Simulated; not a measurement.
Subject: the energy of strained diamond Ge (cell A) over diamond Ge at its PBE lattice (cell B). The value is E(A) − E(B), in meV per atom.

A: Ge (distorted diamond, Imma), 4 atoms in the cell, strained: lattice held at the given values, k-point mesh 5×8×7 on the run's own vectors.
```yaml
crystal:
  lattice:
    - [5.55450, 0.00000, 0.00000]
    - [0.00000, 3.92762, 0.00000]
    - [0.00000, 0.00000, 4.07536]
  atoms:
    - { symbol: Ge, position: [0.99709, 0.00000, 0.00000] }
    - { symbol: Ge, position: [0.25291, 0.50000, 0.00000] }
    - { symbol: Ge, position: [0.49709, 0.50000, 0.50000] }
    - { symbol: Ge, position: [0.75291, 0.00000, 0.50000] }
```

B: Ge (diamond, Fd-3m), 2 atoms in the cell, k-point mesh 10×10×10 on the run's own vectors.
```
CELL_PARAMETERS angstrom
      0.00000     2.87995     2.87995
      2.87995     0.00000     2.87995
      2.87995     2.87995     0.00000
ATOMIC_POSITIONS crystal
  Ge 0.50000 0.50000 0.50000
  Ge 0.75000 0.75000 0.75000
```

Computed with an electronic-structure code (plane waves, PAW), the program's default PAW set, cutoff 420 eV, 500 eV for r2SCAN. The structures are at rest with PBE, within the held lattices; other levels are single points on them. HSE06 runs on coarser k-point meshes, mended by the PBE difference between the two meshes. Neutral cells; Fermi-Dirac smearing of at most 0.05 eV in the solids, energies taken to zero width. The lattices are those relaxed with PBE or held as stated, so at other levels the solids can be strained, which adds to the spread. A dispersion term (D3(BJ), or D4 for r2SCAN) was computed beside these levels and is taken off wherever the name lacks it. Nuclei at rest; no vibrational terms. The state moves with the level: A is free of partly filled levels with HSE06 but metallic or partly filled with PBE. The state moves with the level: A is free of partly filled levels with HSE06+D3(BJ) but metallic or partly filled with PBE.

Levels: PBE, PBEsol, RPBE, r2SCAN, HSE06, HSE06+D3(BJ).

Q: Do the levels agree on which is lower?

A: Ge (diamond, Fd-3m) (B): PBE (33), RPBE (51), HSE06 (6, sign unsure); too close to call: PBEsol (2), r2SCAN (3); Ge (distorted diamond, Imma) (A): HSE06+D3(BJ) (-19, sign unsure) (values in meV/atom; within 4 meV/atom of zero counts as too close to call). The signs with HSE06 and HSE06+D3(BJ) are unsure because the PBE mesh correction for B alone is larger than either difference. The levels span 70 meV/atom, from HSE06+D3(BJ) (-19, with the same mesh correction) to RPBE (51). The only negative value is one of unsure sign, so a disagreement isn't settled. Even if it holds, it doesn't make the distorted crystal the stable form at any level: B's lattice is relaxed with PBE only, and a value below zero means that B is itself strained at that level. Relaxed at each level, undistorted diamond would be the reference for a true strain energy.

The program is a code for electronic structure.
